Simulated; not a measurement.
An input (r2SCAN (PAW, scalar-relativistic without spin-orbit coupling)):

Input:
```yaml
crystal:
  lattice:
    - [0, 2.1284199462, 2.1284199462]
    - [2.1284199462, 0, 2.1284199462]
    - [2.1284199462, 2.1284199462, 0]
  atoms:
    - { symbol: O, position: [0, 0, 0] }
    - { symbol: Ti, position: [0.5, 0.5, 0.5] }
basis: { ecutwfc: 500, ecutrho_ratio: 4, xc_grid: 4, fft_grid_basis: typed }
kpoints: { mp_grid: { grid: [19, 19, 19] } }
hamiltonian:
  xc: r2scan
  dispersion: none
  pseudopotentials: { kind: paw }
scf: { occupations: { method: fermi_dirac, width: 0.05 }, convergence: { dr2_threshold: 0.0000000002 } }
output: { forces: true, stress: true }
checkpoint: { write: state.ck, write_every: 1000 }
```

Question: Which symmetry and how many k-points will the program report, and about how many plane waves at Γ?

Answer: Space group Fm-3m (ITA 225) with 48 operations, k-points 220 of 6859, and 531 plane waves at Γ.

Whether these cells are dynamically stable was not tested. No Hubbard U is applied, and correlation can decide whether such a compound is a metal. All final runs are without spin polarisation. The cell was made from CdO by this change: Cd → Ti; the result is a model cell.
